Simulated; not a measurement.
Unnamed-code run on HfB2 (P6mm, 3 atoms in the cell): self-consistent single point.

Computed with PBE, PAW files (plane waves; the unnamed code).

The change in words: lattice scaled by 0.98. Reference geometry:
```xyz
3
Lattice="1.5747 -2.7275 0.0000 1.5747 2.7275 0.0000 0.0000 0.0000 3.4904" Properties=species:S:1:pos:R:3 pbc="T T T"
Hf     0.0000     0.0000     0.0500
B      1.5747     0.9092     1.7452
B      1.5747    -0.9092     1.7452
```

Reference input (self-consistent single point, DFT, PBE, plane waves, PAW files): basis.ecutwfc = 420 eV; kpoints.mp_grid.grid = 12 12 10; hamiltonian.xc = pbe; hamiltonian.pseudopotentials = {kind: paw} (the program's default PAW files); scf.occupations.method = gaussian; scf.occupations.width = 0.1 eV. This run's input differs from it in these lines:

```diff
@@ -2,5 +2,5 @@
   lattice:
-    - [1.574710, -2.727478, 0.000000]
-    - [1.574710, 2.727478, 0.000000]
-    - [0.000000, 0.000000, 3.490440]
+    - [1.543216, -2.672928, 0.000000]
+    - [1.543216, 2.672928, 0.000000]
+    - [0.000000, 0.000000, 3.420631]
   atoms:
```

Log, with long lists cut:

```
SCF iter   1: F=—  HF=-16037.730816 eV  |F-HF|=—  |Δ(HF+E_count)|=         —  Δρ=7.26e-2  dr2=2.35e0  ethr=3.10e-3  ⟨swp⟩=4.5  Hψ=9110  notcnv=0
all-band conjugate gradients solve this SCF's bands
preconditioner: auto → none
SCF iter   2: F=—  HF=-16037.193157 eV  |F-HF|=—  |Δ(HF+E_count)|=   5.38e-1  Δρ=3.87e-2  dr2=6.84e-1  ethr=3.10e-3  ⟨swp⟩=3.0  Hψ=4946  notcnv=0  defer=1
   [... lines left out ...]
SCF iter   5: F=—  HF=-16036.962518 eV  |F-HF|=—  |Δ(HF+E_count)|=   3.93e-3  Δρ=1.15e-3  dr2=3.95e-4  ethr=4.88e-6  ⟨swp⟩=2.0  Hψ=4360  notcnv=0  defer=1
SCF iter   6: F=—  HF=-16036.962263 eV  |F-HF|=—  |Δ(HF+E_count)|=   2.56e-4  Δρ=2.13e-4  dr2=1.75e-5  ethr=1.23e-6  ⟨swp⟩=2.0  Hψ=4102  notcnv=0  defer=1
SCF iter   7: F=—  HF=-16036.962245 eV  |F-HF|=—  |Δ(HF+E_count)|=   1.80e-5  Δρ=6.08e-5  dr2=8.30e-7  ethr=5.48e-8  ⟨swp⟩=2.0  Hψ=3985  notcnv=0  defer=1
SCF iter   8: F=-16036.962244 eV  HF=-16036.962244 eV  |F-HF|=7.42e-8  |Δ(HF+E_count)|=   2.78e-7  Δρ=1.57e-5  dr2=8.06e-8  ethr=3.13e-10  ⟨swp⟩=6.5  Hψ=11645  notcnv=0
SCF 1 converged in 8 iterations: F = -16036.962244 eV  dr2 = 8.06e-8
Free energy (F): -16036.962244 eV
Internal energy: -16036.960427 eV  (E = F + TS)
E sigma→0 (E₀):  -16036.961336 eV
Entropy (-TS):   -0.001818 eV (-0.606 meV/atom)
Fermi energy:    20.357498 eV
--- Forces (eV/Å), atoms counted from 1 ---
  atom   1  Hf    -0.00000000     0.00000000    -0.91631374
  atom   2  B      0.00000000     0.00000000     0.45814405
  atom   3  B     -0.00000000     0.00000000     0.45814405
--- Stress (GPa, compression-positive) ---
       16.730914      -0.000000      -0.000000
       -0.000000      16.730914       0.000000
       -0.000000       0.000000      15.214681
  P = ⅓ Tr σ = 16.2255 GPa (162.255 kbar)
  The stress holds the Pulay correction. Without it, at fixed plane waves, as pw.x and ABINIT print it: P = 16.0728 GPa
```

The run converged in 8 iterations. Against the reference run the free energy goes up by 27.2 meV/atom, the pressure goes from -0.61 to 16.23 GPa and the largest force goes from 0.756 to 0.916 eV/Å.

The starting cell has typed, rounded lattice constants, without a prior relaxation at this level. Its lattice was rescaled by up to half a per cent. One atom was moved a little off its site on purpose. For this run, on top of that: lattice scaled by 0.98. With a pressure of about 16 GPa the cell is away from its equilibrium volume at this level. The unnamed code's pressure includes its estimate of the finite-basis (Pulay) stress.

Keys are those of the unnamed code.
